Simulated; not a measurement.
Mn3N2 under a change: ↑↑↑↓↓↓ start, q = (0, 0, 1/2), 10 atoms

Consider Mn3N2 in a hypothetical trigonal structure, not the known tetragonal phase (space group P-3m1, No. 164; a = 2.835 Å, c = 6.332 Å; ferrimagnetic).

The change: the moments start antiparallel in the pattern ↑↑↑↓↓↓ (by atom list, not in order along c: some Mn atoms one base cell apart start parallel) in a 10-atom cell (cell doubled with q = (0, 0, 1/2) in the reciprocal basis of the base), and the cell is relaxed again.

Level of theory: Kohn–Sham DFT with the PBEsol functional, run with PAW and 420 eV plane waves, spin-orbit coupling left out. Settings: 19×19×8 k-points, 0.05 eV Fermi–Dirac smearing.

```tsv
quantity	base	changed	shift
volume per atom	8.81 Å³	8.81 Å³	0.00 Å³
lattice parameter a	2.835 Å	2.835 Å	0.000 Å
shortest interatomic distance	1.874 Å	1.874 Å	0.000 Å
energy relative to the base (σ→0)	0.00 eV/atom	0.00 eV/atom	0.00 eV/atom
band gap	zero	zero	–
magnetic state	ferrimagnetic	ferrimagnetic	–
largest site moment	2.22 μB	2.22 μB	0.00 μB
```

The antiparallel start was lost: the run fell back to the base's ferrimagnetic order, with all spins flipped, and its cell reduced to 5 atoms. The zero shifts therefore compare one state with itself and say nothing about the energy of the ↑↑↑↓↓↓ order.

Final structure (reduced cell):

```
CELL_PARAMETERS angstrom
      2.83496     0.00000     0.00000
     -1.41748     2.45515     0.00000
      0.00000     0.00000     6.33218
ATOMIC_POSITIONS crystal
  Mn 0.66667 0.33333 0.33888
  Mn 0.33333 0.66667 0.66112
  Mn 0.00000 0.00000 0.00000
  N  0.66667 0.33333 0.80538
  N  0.33333 0.66667 0.19462
```

Cost of the whole job for the changed cell (relaxation, final SCF and bands): about 29 core-minutes (a rough figure).

The magnetic state is the one reached from the starting moments; the real material's order can differ, and small cells can't hold many antiferromagnetic ones. No phonon test of stability was made. Seeded moments were not kept for ↑↑↑↓↓↓ start, q = (0, 0, 1/2), 10 atoms and the base. The base started in C2/m and relaxed to P-3m1 at this level.
